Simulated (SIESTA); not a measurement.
A self-consistent single point of Sn (R-3m, 2 atoms in the cell) with SIESTA.

Computed with GGA PBE, numerical atomic orbitals TZP, PseudoDojo PBE standard norm-conserving potentials (rewritten from UPF to PSML) (SIESTA).

```
Sn
1.0
    0.00000     3.25423     3.25423
    3.25423     0.00000     3.25423
    3.25423     3.25423     0.00000
Sn
2
Direct
  0.00443   0.00443   0.00443
  0.25000   0.25000   0.25000
```

Reference input (self-consistent single point, DFT, GGA PBE, numerical atomic orbitals TZP, PseudoDojo PBE standard norm-conserving potentials (rewritten from UPF to PSML)): XC.functional = GGA; XC.authors = PBE; potentials = PseudoDojo PBE standard; PAO.BasisSize = TZP; PAO.EnergyShift = 0.01 Ry; MeshCutoff = 400 Ry; kgrid.MonkhorstPack = 5 5 5; OccupationFunction = FD; ElectronicTemperature = 0.02 eV; MaxSCFIterations = 150; SCF.Mixer.Method = Pulay; SCF.Mixer.Weight = 0.2. This run's input differs from it in these lines:

```diff
@@ -27,8 +27,9 @@
 %block kgrid.MonkhorstPack
-    5   0   0  0.0
-    0   5   0  0.0
-    0   0   5  0.0
+    8   0   0  0.0
+    0   8   0  0.0
+    0   0   8  0.0
 %endblock kgrid.MonkhorstPack
-OccupationFunction           FD
-ElectronicTemperature        0.02 eV
+OccupationFunction           MP
+OccupationMPOrder            1
+ElectronicTemperature        0.5 eV
```

Log, with long lists cut:

```
        iscf     Eharris(eV)        E_KS(eV)     FreeEng(eV)     dDmax    Ef(eV) dHmax(eV)
   scf:    1    -4289.585236    -4288.424212    -4288.415768  1.156522 -3.230152  2.666846
   scf:    2    -4288.617396    -4288.523234    -4288.515487  0.052062 -3.315501  1.897919
   scf:    3    -4288.698240    -4288.623261    -4288.616969  0.113926 -3.506180  0.085614
   scf:    4    -4288.623329    -4288.623466    -4288.617267  0.009488 -3.487555  0.104842
   scf:    5    -4288.624075    -4288.623812    -4288.617539  0.006892 -3.473699  0.004876
   scf:    6    -4288.623809    -4288.623811    -4288.617540  0.000158 -3.473468  0.004739
   scf:    7    -4288.623797    -4288.623804    -4288.617541  0.000281 -3.474101  0.001103
   scf:    8    -4288.623806    -4288.623805    -4288.617541  0.000086 -3.473951  0.000265
SCF Convergence by DM+H criterion
max |DM_out - DM_in|         :     0.0000864613
max |H_out - H_in|      (eV) :     0.0002649941
SCF cycle converged after 8 iterations

Using DM_out to compute the final energy and forces

siesta: E_KS(eV) =            -4288.6238

siesta: E_KS - E_eggbox =     -4288.6238

siesta: Atomic forces (eV/Ang):
     1   -0.241442   -0.241442   -0.241442
     2    0.241038    0.241038    0.241038
   Tot   -0.000404   -0.000404   -0.000404
   Max    0.241442
   Res    0.241240    sqrt( Sum f_i^2 / 3N )
   Max    0.241442    constrained

Stress tensor Voigt[x,y,z,yz,xz,xy] (kbar):      -25.36      -25.36      -25.36       -7.54       -7.54       -7.54
(Free)E + p*V (eV/cell)    -4287.5264
Target enthalpy (eV/cell)    -4288.6175

siesta: Program's energy decomposition (eV):
siesta: FreeEng =     -4288.617541

   [... lines left out ...]
siesta:    -0.015831   -0.004708   -0.004708
siesta:    -0.004708   -0.015831   -0.004708
siesta:    -0.004708   -0.004708   -0.015831

siesta: Cell volume =         68.924929 Ang**3

siesta: Pressure (static):
siesta:                Solid            Molecule  Units
siesta:           0.00017242          0.00011149  Ry/Bohr**3
siesta:           0.01583074          0.01023679  eV/Ang**3
siesta:          25.36363536         16.40115278  kBar
```

The run converged in 8 iterations. Against the reference run the free energy goes down by 34.1 meV/atom, the pressure moves little (2.62 to 2.54 GPa) and the largest force goes from 0.392 to 0.418 eV/Å.

The starting cell has typed, rounded lattice constants, without a prior relaxation at this level. Its lattice was rescaled by up to half a per cent. One atom was moved a little off its site on purpose. Values carry the incompleteness of an atom-centred basis.
